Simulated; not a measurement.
**Ni under a change: Ni → Sb**

Base system: Ni in the fcc (Cu type) structure (space group Fm-3m, No. 225; a = 3.480 Å; ferromagnetic).

Now apply this change: Sb takes the place of Ni on all its sites, then cell and atoms are relaxed.

Calculations: r2SCAN, spin-orbit coupling left out, earlier PAW set. k-mesh 17×17×17 (Γ-centred); smearing 0.05 eV (Fermi–Dirac), for the changed cell.

| quantity | base | changed | shift |
|---|---|---|---|
| volume per atom | 10.53 Å³ | 27.23 Å³ | +16.70 Å³ |
| density | 9.25 g/cm³ | 7.42 g/cm³ | -1.83 g/cm³ |
| lattice parameter a | 348.0 pm | 477.6 pm | +129.6 pm |
| space group | Fm-3m (No. 225) | Fm-3m (No. 225) | – |
| shortest interatomic distance | 246.1 pm | 337.7 pm | +91.6 pm |
| band gap | zero | zero | – |

Ni was run as a ferromagnet, which it is in reality, and Sb without spin polarisation. No phonon test of stability was made. This is not the structure that Sb has at room temperature and ambient pressure.
